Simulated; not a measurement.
Start of a relaxation of (Ge)7/(GaSb)7 zinc blende (110) superlattice on InP:

```xyz
28
Lattice="4.2148 0.0000 0.0000 0.0000 5.9557 0.0000 0.0000 0.0000 29.7557" Properties=species:S:1:pos:R:3 pbc="T T T"
Ge     0.0000     0.0000     0.0000
Ge     2.1074     1.4889     0.0000
Ge     2.1074     2.9779     1.9872
Ge     0.0000     4.4668     1.9872
Ge     0.0000     0.0000     3.9743
Ge     2.1074     1.4889     3.9743
Ge     2.1074     2.9779     5.9615
Ge     0.0000     4.4668     5.9615
Ge     0.0000     0.0000     7.9486
Ge     2.1074     1.4889     7.9486
Ge     2.1074     2.9779     9.9358
Ge     0.0000     4.4668     9.9358
Ge     0.0000     0.0000    11.9229
Ge     2.1074     1.4889    11.9229
Ga     2.1074     2.9779    14.0483
Sb     0.0000     4.4668    14.0483
Ga     0.0000     0.0000    16.3120
Sb     2.1074     1.4889    16.3120
Ga     2.1074     2.9779    18.5757
Sb     0.0000     4.4668    18.5757
Ga     0.0000     0.0000    20.8393
Sb     2.1074     1.4889    20.8393
Ga     2.1074     2.9779    23.1030
Sb     0.0000     4.4668    23.1030
Ga     0.0000     0.0000    25.3666
Sb     2.1074     1.4889    25.3666
Ga     2.1074     2.9779    27.6303
Sb     0.0000     4.4668    27.6303
```

Method: PBE (plane waves to 420 eV, PAW). Spin–orbit coupling is left out. Its k-point mesh 7×5×1, Fermi–Dirac width 0.01 eV.

Held fixed: cell quantities a, b, angles; free forces relaxed under 0.02 eV/Å.

Problem. What does it relax into, and how much energy is released?

Solution. The energy falls by 0.438 eV, and the end has space group Pmm2, which the start had and the run cannot lower.

```xyz
28
Lattice="4.2148 0.0000 0.0000 0.0000 5.9557 0.0000 0.0000 0.0000 29.8839" Properties=species:S:1:pos:R:3 pbc="T T T"
Ge     0.0000     0.0531     0.0353
Ge     2.1074     1.4666    -0.0603
Ge     2.1074     2.9644     1.9592
Ge     0.0000     4.4108     1.9751
Ge     0.0000    -0.0069     3.9750
Ge     2.1074     1.4511     3.9735
Ge     2.1074     2.9692     5.9871
Ge     0.0000     4.4284     5.9871
Ge     0.0000    -0.0069     7.9992
Ge     2.1074     1.4511     8.0008
Ge     2.1074     2.9644    10.0151
Ge     0.0000     4.4108     9.9991
Ge     0.0000     0.0531    11.9389
Ge     2.1074     1.4666    12.0346
Ga     2.1074     2.8944    14.0686
Sb     0.0000     4.4967    14.1649
Ga     0.0000    -0.0017    16.4109
Sb     2.1074     1.5687    16.4002
Ga     2.1074     2.9674    18.6685
Sb     0.0000     4.5315    18.6694
Ga     0.0000    -0.0087    20.9291
Sb     2.1074     1.5539    20.9291
Ga     2.1074     2.9674    23.1896
Sb     0.0000     4.5315    23.1888
Ga     0.0000    -0.0017    25.4472
Sb     2.1074     1.5687    25.4579
Ga     2.1074     2.8944    27.7895
Sb     0.0000     4.4967    27.6932
```
